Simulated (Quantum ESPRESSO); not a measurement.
# Input and output of a self-consistent single point for ScAl (Cmcm, 4 atoms in the cell) (Quantum ESPRESSO)

Method: PBEsol, PseudoDojo standard norm-conserving (PBESOL) pseudopotentials (plane waves; Quantum ESPRESSO).

Input:

```fortran
&CONTROL
  calculation = 'scf'
  prefix = 'scal'
  outdir = './tmp/'
  pseudo_dir = './'
  tprnfor = .true.
  tstress = .true.
/
&SYSTEM
  ibrav = 0
  nat = 4
  ntyp = 2
  ecutwfc = 80
  occupations = 'smearing'
  smearing = 'fermi-dirac'
  degauss = 0.0073499
/
&ELECTRONS
  conv_thr = 1.0d-10
  mixing_beta = 0.5
/
ATOMIC_SPECIES
Sc    44.9559  Sc.upf
Al    26.9815  Al.upf
ATOMIC_POSITIONS {alat}
Sc    0.3809823840   -0.6743533438    0.1660343742
Sc    0.3809823840    0.6743533438    0.4981031226
Al    0.3809823840   -0.1562544081    0.1660343742
Al    0.3809823840    0.1562544081    0.4981031226
K_POINTS {automatic}
6 6 6  0 0 0
CELL_PARAMETERS {bohr}
   4.1000896397    -9.9502508640     0.0000000000
   4.1000896397     9.9502508640     0.0000000000
   0.0000000000     0.0000000000     7.1473731712
```

Output, abridged:

```
     Message from routine setup:
     using ibrav=0 with symmetry is DISCOURAGED, use correct ibrav instead
     G-vector sticks info
     --------------------
     sticks:   dense  smooth     PW     G-vecs:    dense   smooth      PW
     Sum        2079    2079    623                56343    56343    9305

     bravais-lattice index     =            0
     lattice parameter (alat)  =      10.7619  a.u.
     unit-cell volume          =     583.1816 (a.u.)^3
     number of atoms/cell      =            4
     number of atomic types    =            2
     number of electrons       =        28.00
     number of Kohn-Sham states=           18
     kinetic-energy cutoff     =      80.0000  Ry
     charge density cutoff     =     320.0000  Ry
     scf convergence threshold =      1.0E-10
     mixing beta               =       0.5000
     number of iterations used =            8  plain     mixing
     Exchange-correlation= PBESOL
                           (   1   4  10   8   0   0   0)

     crystal axes: (cart. coord. in units of alat)
               a(1) = (   0.380982  -0.924582   0.000000 )
               a(2) = (   0.380982   0.924582   0.000000 )
               a(3) = (   0.000000   0.000000   0.664137 )

     reciprocal axes: (cart. coord. in units 2 pi/alat)
               b(1) = (  1.312397 -0.540785  0.000000 )
               b(2) = (  1.312397  0.540785 -0.000000 )
               b(3) = ( -0.000000  0.000000  1.505712 )

     ./Sc.upf
     Pseudo is Norm-conserving + core correction, Zval = 11.0
     Using radial grid of 1642 points,  6 beta functions with:

     ./Al.upf
     Pseudo is Norm-conserving + core correction, Zval =  3.0
     Using radial grid of 1876 points,  6 beta functions with:

     atomic species   valence    mass     pseudopotential
     Sc               11.00    44.95590     Sc( 1.00)
     Al                3.00    26.98150     Al( 1.00)

      8 Sym. Ops., with inversion, found ( 4 have fractional translation)

   Cartesian axes

     site n.     atom                  positions (alat units)
         1        Sc     tau(   1) = (   0.3809824  -0.6743533   0.1660344  )
         2        Sc     tau(   2) = (   0.3809824   0.6743533   0.4981031  )
         3        Al     tau(   3) = (   0.3809824  -0.1562544   0.1660344  )
         4        Al     tau(   4) = (   0.3809824   0.1562544   0.4981031  )

     number of k points=    52  Fermi-Dirac smearing, width (Ry)=  0.0073
                       cart. coord. in units 2pi/alat
        k(    1) = (   0.0000000   0.0000000   0.0000000), wk =   0.0092593
        k(    2) = (   0.0000000   0.0000000   0.2509521), wk =   0.0185185
        k(    3) = (   0.0000000   0.0000000   0.5019041), wk =   0.0185185
   [... 49 lines left out ...]

     Dense  grid:    56343 G-vectors     FFT dimensions: (  64,  64,  48)

     Initial potential from superposition of free atoms

     starting charge      27.9904, renormalised to      28.0000

     Self-consistent Calculation

     iteration #  1     ecut=    80.00 Ry     beta= 0.50
     Davidson diagonalization with overlap
     ethr =  1.00E-02,  avg # of iterations =  2.2

     Threshold (ethr) on eigenvalues was too large:
     Diagonalizing with lowered threshold

     Davidson diagonalization with overlap
     ethr =  2.72E-04,  avg # of iterations =  4.6

     total energy              =    -202.65122443 Ry
     estimated scf accuracy    <       0.10400672 Ry

     iteration #  2     ecut=    80.00 Ry     beta= 0.50
     Davidson diagonalization with overlap
     ethr =  3.71E-04,  avg # of iterations =  4.7

     total energy              =    -202.67665503 Ry
     estimated scf accuracy    <       0.03255915 Ry

     iteration #  3     ecut=    80.00 Ry     beta= 0.50
     Davidson diagonalization with overlap
     ethr =  1.16E-04,  avg # of iterations =  2.8

     total energy              =    -202.68244403 Ry
     estimated scf accuracy    <       0.00179261 Ry

   [... 7 blocks of this kind left out ...]

     iteration # 11     ecut=    80.00 Ry     beta= 0.50
     Davidson diagonalization with overlap
     ethr =  2.67E-10,  avg # of iterations =  5.4

     total energy              =    -202.68341658 Ry
     estimated scf accuracy    <          6.4E-09 Ry

     iteration # 12     ecut=    80.00 Ry     beta= 0.50
     Davidson diagonalization with overlap
     ethr =  2.30E-11,  avg # of iterations =  5.8

     End of self-consistent calculation

          k = 0.0000 0.0000 0.0000 (  7091 PWs)   bands (ev):

   -41.6681 -41.6505 -20.4332 -20.3882 -20.3760 -20.3569 -20.3074 -20.3063
    -0.1682   4.2346   5.8248   6.8939   7.3323   7.9605   8.4747   8.6399
     9.5592   9.6452

          k = 0.0000 0.0000 0.2510 (  7053 PWs)   bands (ev):

   -41.6662 -41.6510 -20.4244 -20.3861 -20.3755 -20.3671 -20.3216 -20.3136
     0.1296   4.4374   6.0181   6.3872   6.8824   7.9363   8.1097   8.4126
     9.4848   9.6165

   [... 50 blocks of this kind left out ...]

     the Fermi energy is     7.6028 ev

!    total energy              =    -202.68341659 Ry
     estimated scf accuracy    <          9.0E-11 Ry
     smearing contrib. (-TS)   =      -0.00894964 Ry
     internal energy E=F+TS    =    -202.67446695 Ry

     The total energy is F=E-TS. E is the sum of the following terms:
     one-electron contribution =     -89.73122276 Ry
     hartree contribution      =      50.46766745 Ry
     xc contribution           =     -36.26318345 Ry
     ewald contribution        =    -127.14772819 Ry

     convergence has been achieved in  12 iterations

     Forces acting on atoms (cartesian axes, Ry/au):

     atom    1 type  1   force =     0.00000000    0.00059033   -0.00000000
     atom    2 type  1   force =     0.00000000   -0.00059033    0.00000000
     atom    3 type  2   force =     0.00000000   -0.00272584    0.00000000
     atom    4 type  2   force =     0.00000000    0.00272584    0.00000000

     Total force =     0.003944     Total SCF correction =     0.000034

          total   stress  (Ry/bohr**3)                   (kbar)     P=      -26.56
  -0.00020771   0.00000000   0.00000000          -30.55        0.00        0.00
  -0.00000000  -0.00015109   0.00000000           -0.00      -22.23        0.00
   0.00000000   0.00000000  -0.00018283            0.00        0.00      -26.90

   JOB DONE.
```

The run converged in 12 iterations.

The starting cell comes from a database of computed structures (which also holds hypothetical and non-ambient phases and stackings), without a prior relaxation at this level. Its lattice was rescaled by a random factor within 2.5 % of one.

Cost on one core of a shared machine: roughly 3 min.
